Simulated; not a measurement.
Defect: interstitial Cu in zinc-blende CuBr, charge state +1. Computed with PBE, PAW (plane waves to 420 eV).

Cell of 64 host sites held at the relaxed PBE lattice; one k-point at (0.250, 0.250, 0.250); Fermi-Dirac width 0.05 eV, spin-restricted; finite-size errors left in. No zero-point or tunnelling terms. PBE gaps are too small, and in this host the defect's levels may merge with the bands. The charge state is imposed; whether it is stable for some Fermi level was not computed. Sites that were not tried may lie lower. The start lies 0.25 eV above the lowest site run (PBE).

Barriers: single points on a 2×2×2 k-point mesh shifted by half a step at the bands' geometries.

The step: a concerted move, in which Cu travels most. Atoms about the jump, Cartesian Å from the middle of the jump, before and after:

```
atom     x0     y0     z0     x1     y1     z1
----  -----  -----  -----  -----  -----  -----
Cu1    0.91   0.02   0.89  -0.91  -0.02  -0.89
Br2    1.43   0.54  -1.55   1.55   0.53  -1.41
Br3   -1.47   0.52   1.40  -1.38   0.52   1.48
Cu4    0.83  -1.89  -0.97   0.97  -1.92  -0.86
Cu5    0.23   1.76   2.64   0.08   1.98   2.86
Cu6    2.73   1.71   0.21   3.06   2.04   0.06
Cu7   -2.87   1.98  -0.09  -2.63   1.77  -0.22
Cu8   -0.11   2.11  -3.12  -0.24   1.69  -2.70
Br9    1.43  -2.43   1.43   1.55  -2.40   1.49
Br10  -1.50  -2.40  -1.53  -1.43  -2.44  -1.43
```

Where do these atoms stand at the saddle point, and how high is it?


| atom | x | y | z |
|---|---|---|---|
| Cu1 | 0.11 | 0.30 | -0.05 |
| Br2 | 1.68 | 0.55 | -1.68 |
| Br3 | -1.53 | 0.55 | 1.52 |
| Cu4 | 0.52 | -2.22 | -0.52 |
| Cu5 | 0.08 | 1.94 | 2.75 |
| Cu6 | 2.96 | 1.96 | -0.06 |
| Cu7 | -2.80 | 1.97 | -0.09 |
| Cu8 | 0.04 | 1.99 | -3.00 |
| Br9 | 1.59 | -2.40 | 1.57 |
| Br10 | -1.57 | -2.40 | -1.59 |
It lies 0.15 eV above the start and 0.15 eV above the end. The program found a first-order saddle point.
